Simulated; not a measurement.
Step 3 of the relaxation of C interstitial started as a split pair with C in 2H silicon carbide, charge −2: positions (Å) and forces (eV/Å). The numbers are results of PBE, PAW (plane waves to 420 eV), not measurements. 2×2×2 shifted k-points, no spin polarisation. The relaxation began from the geometry relaxed at the charge before, with small random moves. Other starts of this defect can end lower.

```
97
Lattice="9.2765 0.0000 0.0000 0.0000 10.7116 0.0000 0.0000 0.0000 10.1479" Properties=species:S:1:pos:R:3:forces:R:3 pbc="T T T"
Si     0.0513     1.6880    -0.0965   -0.3819    0.4480   -0.7933
Si    -0.0750     3.8645     2.7043    0.2329    0.2585   -0.1512
Si     1.6526     0.7622     2.4644    0.2007   -0.0785    0.3652
Si     1.5235     4.4391     0.0185   -0.1326    0.1791   -0.0136
C     -0.0148     3.8078     4.5884    0.1588   -0.3584    0.0631
C      1.5878     0.8388     4.3909    0.1215    0.0264   -0.0152
C      1.5345     4.4811     1.9186   -0.0149    0.2243    0.0270
Si    -0.0249     1.8348     4.6974   -0.1036    0.1400   -0.0427
Si    -0.0095     3.5481     7.5984    0.0605   -0.0803   -0.1911
Si     1.5355     0.8946     7.5380   -0.0099   -0.0024   -0.2268
Si     1.5566     4.5209     5.1390    0.0941    0.0588   -0.0321
C      0.0048     1.7927     6.9103   -0.0147    0.0065   -0.0253
C     -0.0124     3.5516     9.5157    0.0856   -0.0812    0.1411
C      1.6108     0.8454     9.4091   -0.1632    0.2431    0.2477
C      1.5629     4.4783     7.0274   -0.0473   -0.0184    0.0145
Si     0.0005     7.1530     0.0101    0.0043   -0.0115    0.1346
Si     0.0250     8.9388     2.5256   -0.2708    0.1400    0.1768
Si     1.5565     6.2613     2.5479    0.0740    0.0279   -0.0599
Si     1.5548     9.8314    -0.0109    0.3167   -0.6211    0.1364
C     -0.0019     7.1525     1.9198    0.0241   -0.0962   -0.0459
C     -0.0022     8.9295     4.4448    0.0475   -0.0466   -0.0766
C      1.5643     6.2885     4.4575   -0.0250   -0.0636    0.0210
C      1.6380     9.6914     1.8989    0.0796   -0.0105   -0.2790
Si    -0.0013     7.1558     5.0821    0.0036    0.0184   -0.0420
Si     0.0061     8.9286     7.6190   -0.0615   -0.0202   -0.0551
Si     1.5480     6.2515     7.6383    0.0075    0.0676   -0.0266
Si     1.5514     9.8128     5.0610    0.0184   -0.0623   -0.0318
C      0.0000     7.1384     6.9915    0.0365   -0.0218    0.0280
C      0.0051     8.9318     9.5223    0.0462    0.1073    0.0404
C      1.5424     6.2492     9.5377    0.0456   -0.0806    0.0199
C      1.5500     9.7998     6.9592    0.0344    0.0135    0.0212
Si     3.0813     1.7814    -0.0116    0.2715   -0.2642   -0.0448
Si     3.0591     3.5517     2.5471    0.0506    0.1170    0.0243
Si     4.6594     0.9132     2.5176    0.0884   -0.2219    0.1305
Si     4.6350     4.4462     0.0201   -0.0298    0.0668    0.0397
C      3.1272     1.7828     1.8920   -0.0460   -0.0076   -0.1013
C      3.0678     3.5741     4.4531   -0.0066    0.0229    0.0083
C      4.6282     0.9071     4.4296   -0.0157    0.0044   -0.0245
C      4.6324     4.4406     1.9224   -0.1577   -0.0335    0.0010
Si     3.0720     1.7752     5.0499    0.0056   -0.0030    0.0079
Si     3.0877     3.5622     7.6236    0.0170    0.0310   -0.0191
Si     4.6357     0.9023     7.6051    0.0289   -0.0561   -0.0042
Si     4.6337     4.4437     5.0809   -0.0116    0.0135   -0.0719
C      3.0962     1.7905     6.9542   -0.0192    0.0086    0.0042
C      3.0814     3.5637     9.5322    0.1030    0.0732   -0.0610
C      4.6478     0.8920     9.5073   -0.1579    0.1255    0.0049
C      4.6317     4.4602     6.9917   -0.0302    0.0111    0.0063
Si     3.1011     7.1347     0.0087   -0.0324   -0.0766    0.0236
Si     3.1484     8.8725     2.5411   -0.0057   -0.0901    0.0004
Si     4.6460     6.2186     2.5465    0.0332    0.0188    0.0040
Si     4.6467     9.8260     0.0022    0.0198   -0.0991   -0.0308
C      3.1223     7.0988     1.9109    0.0335    0.1342    0.0357
C      3.1162     8.9164     4.4466   -0.0341    0.0181    0.0055
C      4.6366     6.2295     4.4571   -0.0443    0.0119    0.0066
C      4.6493     9.8272     1.9073    0.0024    0.0848   -0.0140
Si     3.1037     7.1523     5.0842    0.0716   -0.0262    0.0119
Si     3.0995     8.9290     7.6106    0.0071    0.0444    0.0103
Si     4.6368     6.2433     7.6237    0.0266    0.0134   -0.0163
Si     4.6427     9.8371     5.0683   -0.0514   -0.0184    0.0095
C      3.0980     7.1420     6.9931   -0.0406   -0.0358   -0.0153
C      3.1127     8.9092     9.5139   -0.1361    0.1466   -0.0082
C      4.6422     6.2328     9.5275   -0.0161    0.0100    0.0051
C      4.6454     9.8266     6.9769   -0.0384    0.0336    0.0253
Si     6.2058     1.7739    -0.0221   -0.1657    0.0632    0.1472
Si     6.1976     3.5745     2.5430    0.2366   -0.2647   -0.0386
Si     7.7073     0.9360     2.5904    0.1316   -0.5209   -0.0944
Si     7.7313     4.4578     0.0056    0.0794    0.2796    0.0628
C      6.1959     1.7790     1.8775   -0.1644    0.3155   -0.1153
C      6.1940     3.5732     4.4515    0.0412   -0.0272    0.0748
C      7.6271     0.8058     4.4969    0.1085   -0.1298    0.2528
C      7.6704     4.5802     1.9007   -0.0375   -0.1082   -0.1124
Si     6.1743     1.7679     5.0820    0.0016    0.1693   -0.0638
Si     6.1734     3.5695     7.6266    0.0314    0.0627    0.0556
Si     7.7457     0.9069     7.5534    0.0007   -0.0616   -0.2208
Si     7.7069     4.5240     5.1378   -0.3429    0.1701    0.0566
C      6.1709     1.8028     6.9747   -0.0104   -0.0891    0.0549
C      6.1796     3.5712     9.5327   -0.0412   -0.0525   -0.0803
C      7.6994     0.8913     9.4340    0.4771   -0.0893    0.2132
C      7.7019     4.4819     7.0270   -0.0083    0.0007    0.0120
Si     6.1808     7.1483     0.0110    0.0255    0.0735    0.0482
Si     6.1825     8.9416     2.5452    0.1874   -0.0445   -0.0867
Si     7.6974     6.3072     2.5458   -0.0916    0.2307    0.0159
Si     7.7483     9.8568     0.0253   -0.1690   -0.0963   -0.1423
C      6.1543     7.1695     1.9132   -0.0389   -0.0787    0.0325
C      6.1601     8.9161     4.4497    0.0455   -0.0314    0.0435
C      7.7039     6.2983     4.4594    0.0131   -0.0842    0.0062
C      7.7301     9.8257     1.9245   -0.3116   -0.3285    0.1172
Si     6.1616     7.1524     5.0875   -0.0004    0.0596   -0.0418
Si     6.1883     8.9360     7.6283    0.0258   -0.0323   -0.0074
Si     7.7244     6.2584     7.6318   -0.0256    0.0444    0.0208
Si     7.7129     9.7886     5.0994   -0.0368    0.1340   -0.0756
C      6.1746     7.1478     6.9945   -0.0020   -0.0100    0.0347
C      6.1951     8.9313     9.5304   -0.0177   -0.0012    0.0154
C      7.7313     6.2668     9.5284    0.0061   -0.2136   -0.0038
C      7.7348     9.7959     6.9895    0.0043    0.0179    0.0543
C     -0.2635     2.1582     2.7869    0.5285   -0.4273   -0.9905
C      0.2057     1.2826     1.5901   -0.8322    0.7067    1.4729
```

The cell's energy here lies 0.24 eV above the relaxed end, reached after 9 steps.
